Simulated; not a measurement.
The starting structures come from a database of crystals and need not be the phases stable at ambient conditions.

 Where the default PAW files enter, the runs use the earlier of the program's two default sets.

By LDA and PBEsol, the system below comes out a metal.

```
CELL_PARAMETERS angstrom
      3.97279     0.00000     0.00000
      0.00000     4.97647     0.00000
      0.00000    -2.48824     4.30975
ATOMIC_POSITIONS crystal
  Co 0.25000 0.33495 0.16748
  Co 0.75000 0.66505 0.83252
  Co 0.75000 0.16747 0.83252
  Co 0.25000 0.83252 0.16748
  Co 0.25000 0.83252 0.66505
  Co 0.75000 0.16747 0.33495
  Si 0.25000 0.33333 0.66667
  Si 0.75000 0.66667 0.33333
```

Space group of this cell: P6_3/mmc. The cell is taken as given; by PBEsol its mean pressure is -12.7 GPa.

The current runs along the normal of the first two printed vectors, the (100) plane. All runs by the program, plane waves and PAW, without spin polarisation or spin-orbit coupling; the base is PBEsol. All values are thus for the non-magnetic state; magnetic order, which is likely in so cobalt-rich a compound, was not tried. Channels are counted on a mesh of about 24 × 20 points across the current, so differences of 0.01 in G/A may come from the mesh.

```tsv
run	mean pressure (GPa)	G/A, both spins (10¹⁵ S/m²)
base	-12.7	0.45
all lengths scaled by 0.98	2.2	0.47
all lengths scaled by 1.02	-23.6	…
lda in place of pbesol	-19.5	0.47
lengths across the current scaled by 0.98, ions clamped	-3.1	0.48
lengths across the current scaled by 1.02, ions clamped	-20.3	0.45
lengths along the current scaled by 0.97, ions clamped	-5.6	0.46
lengths along the current scaled by 1.03, ions clamped	-18.3	0.47
```

Q: What belongs in the gap?

A: 
- all lengths scaled by 1.02, G/A, both spins (10¹⁵ S/m²): 0.42
